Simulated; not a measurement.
A structure of (Hf,Zr,Si)OO alloy cell Hf3Zr2O16Si3 (polar orthorhombic (Pca2_1) start) off equilibrium:

```
CELL_PARAMETERS angstrom
     -0.42066     4.58682     4.91152
     -0.13215    -4.83331     5.16074
      5.81560    -4.84896    -0.14215
ATOMIC_POSITIONS crystal
  Hf 0.21469 0.98296 0.04119
  Hf 0.71770 0.44164 0.04310
  Zr 0.13600 0.55641 0.89729
  Si 0.68075 0.00067 0.97066
  Si 0.67750 0.04107 0.38375
  Hf 0.21439 0.50346 0.44297
  Si 0.76535 0.37943 0.52763
  Zr 0.28265 0.94651 0.56811
  O  0.39396 0.00793 0.34646
  O  0.86378 0.48188 0.35862
  O  0.32542 0.60666 0.69180
  O  0.75792 0.12848 0.59375
  O  0.50009 0.32775 0.14362
  O  0.01112 0.85223 0.16534
  O  0.02879 0.31195 0.79155
  O  0.63832 0.79966 0.89399
  O  0.83614 0.76888 0.59087
  O  0.37084 0.17399 0.67748
  O  0.92087 0.10375 0.36173
  O  0.49739 0.54970 0.41104
  O  0.24103 0.82050 0.89276
  O  0.73055 0.24436 0.91332
  O  0.57561 0.97209 0.14000
  O  0.07113 0.45006 0.15298
```

Computed with PBE (plane waves to 420 eV, PAW). Spin–orbit coupling is left out. Its k-point mesh 4×4×4, Fermi–Dirac width 0.01 eV.

Problem. What forces act on the atoms (eV/Å, in the order given), and what is the pressure?

Solution. 
```csv
atom,Fx,Fy,Fz
Hf1,-0.043,0.198,0.056
Hf2,0.011,0.039,-0.035
Zr3,-0.161,0.101,0.311
Si4,-0.304,-0.250,0.159
Si5,0.060,0.026,0.239
Hf6,0.077,0.036,0.121
Si7,-0.073,-0.034,0.087
Zr8,-0.025,-0.162,0.042
O9,0.164,0.015,0.162
O10,0.000,-0.173,-0.020
O11,0.029,-0.326,0.366
O12,-0.127,-0.154,-0.025
O13,0.043,-0.235,-0.234
O14,0.018,-0.026,-0.161
O15,-0.042,-0.220,0.380
O16,-0.085,0.052,-0.064
O17,0.348,0.040,-0.111
O18,0.011,0.273,-0.386
O19,0.259,0.269,-0.075
O20,0.135,0.021,-0.102
O21,-0.103,0.282,-0.532
O22,0.120,-0.028,-0.060
O23,-0.019,0.059,-0.107
O24,-0.293,0.198,-0.010
```

Pressure: 0.20 GPa.
